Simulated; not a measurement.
Antifluorite Li₂O: smallest direct gap on the k points sampled by level of theory

No measured value is used here.

| level (code) | value (eV) |
|---|---|
| LDA | 5.47 |
| PBE | 5.49 |
| r²SCAN | 6.20 |
| HSE06 | ? |
| r²SCAN0 | ? |
| Hartree–Fock | 15.79 |
| G0W0@PBEsol | 8.29 ± 0.006 |

### Question
Fill in the missing entries.

### Answer

- HSE06, value (eV): 7.16
- r²SCAN0, value (eV): 8.34

Computed values are for a static lattice.  A ± on a computed value is a rough bar: the spread of its extrapolation, a floor set from checks against published values, or a statistical error. Values are at the measured cell. Cutoffs and k meshes differ between the levels. The program's density-functional and Hartree–Fock values are scalar-relativistic unless marked +SOC, with PAW data made under PBE.
